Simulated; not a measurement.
```xyz
20
Lattice="-0.0504 -6.2979 -0.0232 6.2590 -1.5235 -0.1525 -1.5213 3.1589 6.0488" Properties=species:S:1:pos:R:3 pbc="T T T"
Ga     3.1870     0.1347     4.1145
Ga     3.1903    -3.1574     3.9791
Ga     1.3725    -4.7297     1.9635
Ga     1.6131    -1.5652     1.7501
Bi     4.5496    -4.5347     1.0230
Ga     4.8377    -1.4965     1.1141
Ga    -0.1124    -0.0249     4.7703
Ga    -0.0573    -3.1466     4.7923
O     -1.0514     1.5968     4.5441
O     -1.0882    -1.6097     4.4591
O      5.7597    -6.2575     1.4184
O      5.9858    -2.9496     1.3725
O      3.2021    -4.7434     2.8109
O      3.4432    -1.6882     2.3619
O      1.2614     0.0310     3.4107
O      1.2338    -3.1374     3.3494
O      1.9175    -6.2174     0.6102
O      1.8090    -3.2278     0.6081
O      2.8688     1.6428     5.3608
O      2.9499    -1.5443     4.9186
```

Values marked by level come from PBE (plane waves to 420 eV, PAW); PBE with spin-orbit coupling (plane waves to 420 eV, PAW); HSE06 (plane waves to 420 eV, PAW). Geometries and values that name no level are of the first. Values not marked SOC have no spin–orbit coupling. Its k-point mesh 4×4×4, Fermi–Dirac width 0.01 eV. HSE06 ran on meshes of its own (3×3×3); its edges and gaps are taken over the mesh and over extra points off it, mostly where PBE has its edges.

Task: Give the composition and order of this alloy cell, and its volume, bond lengths and gap.

Result: A 20-atom cell of (Ga,Bi)2O3 started in the beta-gallia structure, site fractions Ga 0.875, Bi 0.125, short-range order 0.00 in the first shell of the mixed sites (0 is random, a negative value favours unlike neighbours), space group P1 at the end.
```
Item                                                                                                                                                                                                                          Result
--------------------------------------------------  --------------------------------------------------------------------------------------------------------------------------------------------------------------------------------
volume per atom                                                                                                                                                                                                             11.85 Å³
Ga–O bonds                                                                                                                                                                              1.977 Å on average, from 1.848 to 2.275 (34)
Bi–O bonds                                                                                                                                                                               2.180 Å on average, from 2.142 to 2.249 (4)
check of the structure type                         not passed: over a tenth of the atoms count other neighbours than the ideal type within 1.2 times their shortest bond (scaled by covalent radii), so no mixing enthalpy is given
PBE gap over the mesh and listed points off it                                                                                                                                                                               2.05 eV
HSE06 gap (3×3×3 mesh)                                                                                                                                                                                                       3.27 eV
PBE+SOC gap over the mesh and listed points off it                                                                                                                                                                           2.04 eV
```
